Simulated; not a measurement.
A structure of (Ga,In)2O3 alloy cell Ga3InO6 (corundum start) off equilibrium:

```xyz
40
Lattice="-0.0009 -5.9961 -4.6296 -5.1884 2.9973 -4.6296 5.2026 3.0066 -4.6395" Properties=species:S:1:pos:R:3 pbc="T T T"
Ga     2.5195     1.4452    -7.2263
In    -2.5314     1.5102    -7.3031
Ga     0.0536    -2.8982    -7.2999
Ga    -0.0273    -0.0199   -11.8696
Ga    -2.6231    -1.5570    -6.6134
Ga     2.6264    -1.5154    -6.6366
Ga     0.0504     3.0344    -6.6278
In    -0.0327     0.0436    -1.8965
Ga     2.5936     1.5625    -4.3052
In    -2.5844     1.4704    -4.1948
In    -0.0335    -2.9877    -4.2476
Ga     0.0523    -0.0058    -8.9841
Ga    -2.5011    -1.4444    -9.5675
Ga     2.5328    -1.4918    -9.5541
Ga    -0.0408     2.9262    -9.5877
Ga     0.0603     0.0411    -5.0136
O     -1.5368     0.0290   -10.4122
O     -1.6272    -3.0666    -5.8646
O     -4.2039     1.3355    -5.7613
O      1.0000     1.5088    -5.8279
O      1.5626     0.0695    -3.6235
O      1.5030     2.9030    -8.0171
O      4.0841    -1.6106    -8.0672
O     -0.9736    -1.4849    -8.1430
O      0.9412    -4.2428    -5.8027
O      0.7778    -1.3433   -10.4325
O      3.3801     0.1311    -5.8401
O     -1.7207     0.0317    -5.7820
O     -0.7969     4.3531    -8.1174
O     -0.6260     1.4785    -3.4828
O     -3.2694    -0.2737    -8.0884
O      1.8291    -0.1486    -8.1511
O     -1.7385     2.9591    -5.8002
O      3.2197     2.8693    -5.7145
O      0.7978     1.3520   -10.4352
O      0.8199    -1.5705    -5.8554
O      1.8014    -2.8297    -8.1076
O     -3.4790    -2.7812    -8.0636
O     -0.9387    -1.2492    -3.4501
O     -0.6542     1.6213    -8.2057
```

Level of theory: PBE (plane waves to 420 eV, PAW). Spin–orbit coupling is left out. Its k-point mesh 3×3×3, Fermi–Dirac width 0.01 eV.

What forces act on the atoms (eV/Å, in the order given), and what is the pressure?


```tsv
atom	Fx	Fy	Fz
Ga1	0.076	0.048	-0.072
In2	0.027	-0.022	0.067
Ga3	-0.035	-0.154	0.101
Ga4	-0.009	-0.002	-0.020
Ga5	0.052	0.149	-0.037
Ga6	-0.070	0.024	-0.051
Ga7	-0.042	-0.042	-0.072
In8	-0.012	0.009	-0.208
Ga9	0.029	0.009	0.020
In10	0.027	-0.041	-0.185
In11	0.013	-0.010	-0.108
Ga12	-0.030	-0.009	0.057
Ga13	-0.131	-0.023	0.026
Ga14	0.029	0.067	0.050
Ga15	0.036	0.026	0.079
Ga16	-0.069	-0.034	0.149
O17	-0.001	-0.021	-0.012
O18	-0.008	0.008	0.092
O19	0.075	0.177	0.006
O20	-0.011	0.019	-0.033
O21	0.049	-0.102	0.074
O22	0.049	0.075	0.001
O23	0.047	0.083	-0.068
O24	0.042	0.014	-0.002
O25	-0.074	-0.120	0.056
O26	0.030	0.018	-0.020
O27	0.016	-0.041	0.016
O28	-0.020	0.048	0.029
O29	-0.001	0.052	0.000
O30	-0.163	-0.046	0.006
O31	-0.110	0.152	0.009
O32	-0.036	-0.043	0.008
O33	-0.033	-0.090	-0.043
O34	0.092	-0.004	0.006
O35	-0.017	-0.006	0.007
O36	-0.004	0.019	0.040
O37	0.049	0.032	0.031
O38	0.030	-0.116	-0.028
O39	0.152	-0.172	-0.026
O40	-0.045	0.070	0.056
```

Pressure: 0.20 GPa.
